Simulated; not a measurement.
# What pressure −2 GPa does to PbS

Start from PbS in the rock salt structure (space group Fm-3m, No. 225; a = 6.0089 Å).

One thing is altered: hydrostatic tension (pressure −2 GPa).

Method: PBE, PAW, 420 eV (no SOC). Γ-centred 10×10×10 mesh, Fermi–Dirac width 0.05 eV.

Volume per atom: 28.27 Å³ (base 27.12 Å³)
Density: 7.03 g/cm³ (base 7.32 g/cm³)
Lattice parameter a: 6.093 Å (base 6.009 Å)
Enthalpy H = E + PV relative to the base's energy: -0.35 eV/atom
Band gap: 0.62 eV (base 0.49 eV)
Gap character: direct at L (base direct at L)
Mean gap deformation potential ΔEg/Δln V: +3.1 eV
Width of the top valence band: 2.87 eV (base 3.16 eV)
Electron mass: 0.19 mₑ along k, 0.16 mₑ across (at L) (base 0.16 mₑ (at L))
Valley order (the lowest conduction-band minima on the path, energy above the VBM, named in the base's zone): L along ⟨111⟩ 0.62 eV; a point along ⟨110⟩, about 0.6 Å⁻¹ from Γ 1.45 eV (base L along ⟨111⟩ 0.49 eV; a point along ⟨110⟩, about 0.6 Å⁻¹ from Γ 1.36 eV)

Cost of the whole job for the changed cell (relaxation, final SCF and bands): about 22 core-seconds (a rough figure).

Spin-orbit coupling, missing from the scalar runs, can matter with Pb. Load acts through the strain it causes; cell and atoms are relaxed under it. Effective masses come from finite differences of ±0.01 Å⁻¹. Along k means along the line from Γ to the band edge. Whether these cells are dynamically stable was not tested.
